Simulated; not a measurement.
**Response to strain in AlP**

The parent structure is AlP in the zinc blende structure (space group F-43m, No. 216; a = 5.470 Å). Axes: x, y, z lie along the cube axes.

Strains are applied to the cell and any free atomic positions relax; under biaxial strain the out-of-plane vector relaxes too; under stress the whole cell relaxes.

Levels (PAW, earlier PAW set): PBEsol (420 eV, no spin-orbit coupling); r2SCAN (500 eV, no spin-orbit coupling); HSE06 (420 eV, spin-orbit coupling left out); PBEsol+SOC (420 eV, spin-orbit coupling included); HSE06+SOC (420 eV, spin-orbit coupling included).

Band gaps by level, all at the geometries relaxed with PBEsol:

```csv
case,PBEsol,r2SCAN,HSE06,PBEsol+SOC,HSE06+SOC
base,1.45 eV,1.92 eV,2.28 eV,1.43 eV,2.25 eV
"biaxial strain +4.47 %, plane normal [110], relaxed out of plane",1.15 eV,1.58 eV,1.95 eV,1.15 eV,1.95 eV
"biaxial strain +3.69 %, plane normal [111], relaxed out of plane",1.22 eV,1.65 eV,2.03 eV,1.22 eV,2.02 eV
tensor shear ε_yz = +3.54 %,0.90 eV,1.33 eV,1.70 eV,0.90 eV,1.70 eV
"uniaxial stress, 5 GPa compression along z",0.79 eV,1.22 eV,1.58 eV,0.79 eV,1.57 eV
"uniaxial stress, 8 GPa tension along x",1.15 eV,1.59 eV,1.95 eV,1.13 eV,1.93 eV
```

A biaxial case was relaxed in a doubled cell and then solved in the primitive one. Single points use the geometry relaxed with PBEsol. HSE06 was sampled on its mesh, a few special points and the semilocal edge points, so its gap is an upper bound. The spin-orbit shifts are approximate. Beyond what the load breaks, stability against distortions was not tested.
